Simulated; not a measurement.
A relaxation of cell and atoms of Al2CdS4 (I-4, 7 atoms in the cell) with the program.

Method of the run: PBEsol, PAW files made with PBE (plane waves).

```xyz
7
Lattice="-2.7949 2.7949 5.0861 2.7949 -2.7949 5.0861 2.7949 2.7949 -5.0861" Properties=species:S:1:pos:R:3 pbc="T T T"
Al     0.0000     2.7949     2.5430
Al     0.0000     0.0000     5.0861
Cd     0.0000     0.0000     0.0000
S     -1.2306     1.3155     3.7205
S      1.3155     1.2306     6.4517
S      4.0255     1.4793    -1.3656
S      1.4793     1.5642     1.3656
```

Reference input (self-consistent single point, DFT, PBEsol, plane waves, PAW files made with PBE): basis.ecutwfc = 420 eV; kpoints.mp_grid.grid = 6 6 6; hamiltonian.xc = pbesol; hamiltonian.pseudopotentials = {kind: paw} (the program's default PAW files); scf.occupations.method = fixed. This run's input differs from it in these lines:

```diff
@@ -23,2 +23,4 @@
   occupations: { method: fixed }
+relax:
+  cell: {}
 output:
```

Log, with long lists cut:

```
   [... SCF lines of the steps left out ...]
relax step   1: F+E_penalty+E_count = -12779.54979550 eV  Δ(F+E_penalty+E_count) = +0.000e0 eV  max|allowed force component| = 1.868e-1 eV/Å  Δτ_max = 0.0000 Å  P = -0.568 GPa  Ω = 158.914 Å³  (8 SCF iters, dr2 threshold 1.00e-7 eV, accepted)
relax step   2: F+E_penalty+E_count = -12779.57109171 eV  Δ(F+E_penalty+E_count) = -2.130e-2 eV  max|allowed force component| = 3.367e-2 eV/Å  Δτ_max = 0.0416 Å  P = +0.168 GPa  Ω = 154.877 Å³  energy of the carried Pulay correction = +4.842e-4 eV  [...]
   [... lines left out ...]
relax step   4: F+E_penalty+E_count = -12779.57207878 eV  Δ(F+E_penalty+E_count) = -1.410e-4 eV  max|allowed force component| = 3.716e-3 eV/Å  Δτ_max = 0.0020 Å  P = -0.016 GPa  Ω = 154.764 Å³  energy of the carried Pulay correction = +4.980e-4 eV  [...]
relax step   5: F+E_penalty+E_count = -12779.57160619 eV  Δ(F+E_penalty+E_count) = +4.726e-4 eV  max|allowed force component| = 3.711e-3 eV/Å  Δτ_max = 0.0000 Å  P = -0.018 GPa  Ω = 154.764 Å³  stress off target by 3.15e-2 GPa  SCF on the basis [...]
basis re-selected at this cell: Δ(F+E_penalty+E_count) = +4.726e-4 eV, ΔP = -0.002 GPa vs the last step
the relaxation is at rest under the 4 symmetry operations that the run kept from its start: a minimum is not shown …
Stability not checked: this state was not tested for a lower state beside it, because too few of the mixer's solves of this state at the end of the SCF gave a …
Free energy (F): -12779.571606 eV
Internal energy: -12779.571606 eV  (E = F + TS)
   [... lines left out ...]
Fermi energy:    4.520759 eV
  cell:  # Å, volume = 154.7637 Å³
   [... lines left out ...]
    - { symbol: S, position: [0.5958009287937214, 0.13607105140665107, 0.004028383740427521] }
    - { symbol: S, position: [0.863928948593349, 0.8679573323337765, 0.45972987738707044] }
    - { symbol: S, position: [0.1320426676662235, 0.591772545053294, 0.9959716162595724] }
    - { symbol: S, position: [0.408227454946706, 0.4041990712062785, 0.5402701226129294] }
```

The run converged. 

Summary of the result:
| Item | Result |
|---|---|
| Free energy E − TS (on the zero of these files) | -12779.5716 eV |
| Top of the valence band (on the code's own zero) | 4.52 eV |
| Gap on the k-point mesh | 2.83 eV |
| Pressure | -0.02 GPa |
| Largest force (vector length) | 0.004 eV/Å |
| Final cell | a = 6.400 Å, b = 6.400 Å, c = 6.400 Å, α = 128.86°, β = 128.86°, γ = 75.24° |
| Final volume per atom | 22.11 Å³ |
| Relaxation steps | 5 |

The starting cell comes from a database of computed structures (which also holds hypothetical and non-ambient phases and stackings), without a prior relaxation at this level. The relaxation keeps the symmetry of its start, so its end need not be a minimum. The program's pressure includes its estimate of the finite-basis (Pulay) stress.

Keys are those of the program.
